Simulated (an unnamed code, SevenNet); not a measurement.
## Formation enthalpy of BaSi2 (P-3m1, No. 164; start mp-7655; another space group than a measured phase of this formula) at several levels of theory

No measured value is used here.

| level (code) | value (eV/atom) |
|---|---|
| SevenNet-l3i5 (SevenNet) | -0.359 |
| LDA (unnamed code) | -0.457 |
| PBE (unnamed code) | -0.370 |
| PBEsol (unnamed code) | -0.435 |
| PBE-D4 (unnamed code) | -0.387 |

Density-functional levels without +SOC have no spin–orbit coupling, which shifts binding energies of heavy elements. SevenNet-l3i5, LDA, PBE, PBEsol, PBE-D4: the relaxation could not lower the start's symmetry, so the cell can be a saddle point above a distorted one. Each level is taken at its own relaxed cell. With PBE-D4, an interatomic distance lies near a switch of the dispersion term, which can move that cell. The unnamed code's density-functional and Hartree–Fock values are scalar-relativistic unless marked +SOC, with PAW data made under PBE.

Machine-learned potentials (SevenNet-l3i5) are trained on DFT data, which may include these solids.

A start named mp-… is a Materials Project structure, which can be a computed phase never made.

The unnamed code is a quantum-chemistry and plane-wave program.
